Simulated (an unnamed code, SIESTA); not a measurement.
A SIESTA input for a self-consistent single point of ScV2Ga4 (I4/mmm, 7 atoms in the cell) (DFT, GGA PBEsol, numerical atomic orbitals TZP, PseudoDojo PBEsol standard norm-conserving potentials (rewritten from UPF to PSML)):

```
# files in the folder: Sc.psml V.psml Ga.psml (PseudoDojo PBEsol standard)
SystemName  Sc(VGa2)2
SystemLabel Sc(VGa2)2

NumberOfAtoms                7
NumberOfSpecies              3
%block ChemicalSpeciesLabel
  1 21 Sc
  2 23 V
  3 31 Ga
%endblock ChemicalSpeciesLabel
LatticeConstant              1.0 Bohr
%block LatticeVectors
    -6.098458009    6.098458009    4.864939281
     6.098458009   -6.098458009    4.864939281
     6.098458009    6.098458009   -4.864939281
%endblock LatticeVectors
AtomicCoordinatesFormat      Ang
%block AtomicCoordinatesAndAtomicSpecies
     0.000000000    0.000000000    0.000000000  1
    -0.000000000    3.227165000    1.287207500  2
     3.227165000    0.000000000    1.287207500  2
     1.941914267    1.941914267   -0.000000000  3
     1.285250733    1.285250733    2.574415000  3
     1.285250733   -1.285250733    2.574415000  3
    -1.285250733    1.285250733    2.574415000  3
%endblock AtomicCoordinatesAndAtomicSpecies

XC.functional                GGA
XC.authors                   PBEsol
PAO.BasisSize                TZP
PAO.EnergyShift              0.005 Ry
MeshCutoff                   300 Ry
%block kgrid.MonkhorstPack
    5   0   0  0.0
    0   5   0  0.0
    0   0   5  0.0
%endblock kgrid.MonkhorstPack
OccupationFunction           MP
OccupationMPOrder            0
ElectronicTemperature        580.23 K

MaxSCFIterations             150
SCF.Mixer.Method             Broyden
SCF.Mixer.Weight             0.25
SCF.Mixer.History            8
SCF.DM.Tolerance             1.0E-04
Diag.ParallelOverK           true
WriteForces                  true
Charge.Mulliken              end
```

### Question
Translate this input to the unnamed code.

### Answer
This is the input that was run; spellings and numerical settings could be chosen otherwise.

Unnamed-code input:
```yaml
# Sc(VGa2)2
crystal:
  lattice:
    - [-3.227165, 3.227165, 2.574415]
    - [3.227165, -3.227165, 2.574415]
    - [3.227165, 3.227165, -2.574415]
  atoms:
    - { symbol: Sc, position: [0.000000, 0.000000, 0.000000] }
    - { symbol: V, position: [0.750000, 0.250000, 0.500000] }
    - { symbol: V, position: [0.250000, 0.750000, 0.500000] }
    - { symbol: Ga, position: [0.300870, 0.300870, 0.601740] }
    - { symbol: Ga, position: [0.699130, 0.699130, 0.398260] }
    - { symbol: Ga, position: [0.300870, 0.699130, 0.000000] }
    - { symbol: Ga, position: [0.699130, 0.300870, 0.000000] }
kpoints:
  mp_grid:
    grid: [5, 5, 5]
hamiltonian:
  xc: pbesol
  pseudopotentials:
    paw: { folder: ./paw }
    kind: paw
scf:
  occupations:
    method: gaussian
    width: 0.05
output:
  forces: true
  eigenvalues: true
  stress: true
```

Basis settings and potentials, where a program has them, do not carry over. This input uses DFT, PBEsol, plane waves, PAW files made with PBE.

The starting cell comes from a database of computed structures (which also holds hypothetical and non-ambient phases and stackings), without a prior relaxation at this level.
